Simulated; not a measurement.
**Computed paths: interstitial Ca in wurtzite AlN, charge state +2**

Defect: interstitial Ca in wurtzite AlN, charge state +2. All values below come from PBE, PAW (plane waves to 420 eV).

Cell of 72 host sites held at the relaxed PBE lattice; a 2×2×2 k-point mesh shifted by half a step along c; Fermi-Dirac width 0.01 eV, spin-restricted; finite-size errors left in. Static, classical nuclei. The charge state is imposed; whether it is stable for some Fermi level was not computed. Sites that were not tried may lie lower.

```json
[
 {"Route": "a direct jump of one Ca atom between two equivalent sites (whether such jumps alone carry Ca through the crystal was not checked)", "Start site over the lowest site run (eV)": "0.00", "Hop (Å)": "2.08", "Forward barrier (eV)": "0.59", "Backward barrier (eV)": "0.59", "Neighbours at the start": "Al at 2.45, 2 Al at 2.55, 2 Al at 2.58; N at 2.11, 2 N at 2.31, 2 N at 2.34 Å", "Neighbours at the saddle": "Al at 2.23; N at 2.02, N at 2.39, 2 N at 2.45 Å", "Saddle order": "not checked, on a symmetry element"}
]
```

Paths come from CI-NEB runs.  A band can be held on a symmetry element, so unchecked saddle points there may be too high.
